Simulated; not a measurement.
PbSe (model structure, within 0.1 Å of Fm-3m, No. 225, 2 atoms in the cell): equilibrium volume per atom by level of theory

No measured value is used here.

| level (code) | value (Å³/atom) |
|---|---|
| PBE | 30.05 |
| PBEsol | (withheld) |
| r²SCAN | 29.48 |

Question: Fill in the missing entries.

Answer: 
- PBEsol, value (Å³/atom): 28.41

Density-functional levels without +SOC have no spin–orbit coupling. The program's density-functional and Hartree–Fock values are scalar-relativistic unless marked +SOC, with PAW data made under PBE.

A model structure was made by putting elements into a prototype or built by hand; here it ended with the formula and space group of a phase in our tables.
